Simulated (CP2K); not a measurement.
Worked example: self-consistent single point of Cs2O (R-3m, 3 atoms in the cell) in CP2K.

Method of the run: PBEsol, GPW, DZVP-MOLOPT-SR-GTH basis, GTH-PBE potentials (GTH_POTENTIALS) (CP2K).

The change in words: lattice scaled by 0.98. Reference geometry:
```
Cs2O
1.0
    7.12302     0.00000     0.00000
    5.88600     4.01153     0.00000
    5.88600     1.81504     3.57743
Cs O
2 1
Direct
  0.25788   0.25788   0.25788
  0.74212   0.74212   0.74212
  0.00000   0.00000   0.00000
```

Reference input (self-consistent single point, DFT PBEsol, GPW, DZVP-MOLOPT-SR-GTH basis, GTH-PBE potentials (GTH_POTENTIALS)): CUTOFF = 500 Ry; REL_CUTOFF = 40 Ry; KPOINTS/SCHEME = MACDONALD 8 8 8 0.0625 0.0625 0.0625; XC_FUNCTIONAL = PBE:PBESOL; Cs/BASIS_SET = DZVP-MOLOPT-SR-GTH; Cs/POTENTIAL = GTH-PBE-q9; O/BASIS_SET = DZVP-MOLOPT-SR-GTH; O/POTENTIAL = GTH-PBE-q6; METHOD = GPW; EPS_DEFAULT = 1e-10; NGRIDS = 5; SCF_GUESS = ATOMIC. This run's input differs from it in these lines:

```diff
@@ -61,5 +61,5 @@
     &CELL
-      A 7.12301700 0.00000000 0.00000000
-      B 5.88599800 4.01153300 0.00000000
-      C 5.88599800 1.81504000 3.57743400
+      A 6.98055700 0.00000000 0.00000000
+      B 5.76827700 3.93130300 0.00000000
+      C 5.76827800 1.77873900 3.50588400
       PERIODIC XYZ
```

Output (repeated stretches shortened):

```
 SCF WAVEFUNCTION OPTIMIZATION

  Step     Update method      Time    Convergence         Total energy    Change
     1 NoMix/Diag. 0.20E+00      -     0.71908808       -56.5203209850 -5.65E+01
     2 Broy./Diag. 0.20E+00      -     0.27955592       -53.9005390893  2.62E+00
     3 Broy./Diag. 0.20E+00      -     0.56568705       -55.6489585328 -1.75E+00
     4 Broy./Diag. 0.20E+00      -     0.41202912       -56.6466364051 -9.98E-01
     5 Broy./Diag. 0.20E+00      -     0.52105682       -55.2197262234  1.43E+00
     6 Broy./Diag. 0.20E+00      -     0.07277811       -56.2505274000 -1.03E+00
   [... 9 lines left out ...]
    16 Broy./Diag. 0.20E+00      -     0.00000355       -56.1871552739  7.45E-06
    17 Broy./Diag. 0.20E+00      -     0.00000046       -56.1871536608  1.61E-06
    18 Broy./Diag. 0.20E+00      -     0.00000012       -56.1871537504 -8.96E-08
    19 Broy./Diag. 0.20E+00      -     0.00000002       -56.1871538001 -4.98E-08
  *** SCF run converged in    19 steps ***

  Overlap energy of the core charge distribution:               0.00000000000000
  Self energy of the core charge distribution:               -126.15464461116234
  Core Hamiltonian energy:                                     28.27729315364185
  Hartree energy:                                              51.57348801563880
  Exchange-correlation energy:                                 -9.88329035823961

  Total energy:                                               -56.18715380012129

                     Mulliken Population Analysis

 #  Atom  Element  Kind  Atomic population                           Net charge
       1     Cs       1          8.511286                              0.488714
       2     Cs       1          8.511289                              0.488711
   [... lines left out ...]

 STRESS| Analytical stress tensor [bar]
 STRESS|                        x                   y                   z
 STRESS|      x        1.38517717657E+04   1.93886855185E+03   1.18976659749E+03
 STRESS|      y        1.93886855185E+03   8.15169474311E+03   3.66884971387E+02
 STRESS|      z        1.18976659749E+03   3.66884971387E+02   7.78289440517E+03
 STRESS| 1/3 Trace                                             9.92878697134E+03
```

The run converged in 19 iterations. Against the reference run the free energy rises by 2.3 meV/atom, the pressure goes from -0.53 to 0.99 GPa, the largest force goes from 0.122 to 0.183 eV/Å and the gap on the mesh goes from 0.794 to 1.006 eV.

The starting cell comes from a database of computed structures (which also holds hypothetical and non-ambient phases and stackings), without a prior relaxation at this level. For this run, on top of that: lattice scaled by 0.98. Values carry the incompleteness of an atom-centred basis. The potentials were made for another functional than the one used.

Cost on one core of a shared machine: roughly 2 min.
